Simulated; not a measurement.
A computed series for ZnSiP2: response to strain

Take ZnSiP2 in the chalcopyrite structure (space group I-42d, No. 122; a = 5.353 Å, c = 10.446 Å) as the base. Axes: x, y, z lie along a, b, c of the conventional cell.

Strains are applied to the cell and any free atomic positions relax; under biaxial strain the out-of-plane vector relaxes too.

Computed with PBEsol/PAW, no spin-orbit coupling, earlier PAW set.

Notes on the quantities. energy relative to the base: free energy F.

```tsv
case	band gap	energy relative to the base	volume per atom
base	1.16 eV	0 meV/atom	18.71 Å³
biaxial strain +1.13 %, plane normal [001], relaxed out of plane	1.03 eV	+2.0 meV/atom	18.92 Å³
biaxial strain +3.25 %, plane normal [001], relaxed out of plane	0.83 eV	+16 meV/atom	19.29 Å³
tensor shear ε_xz = −0.95 %	1.12 eV	+1.5 meV/atom	18.70 Å³
```

No phonon test of stability was made.
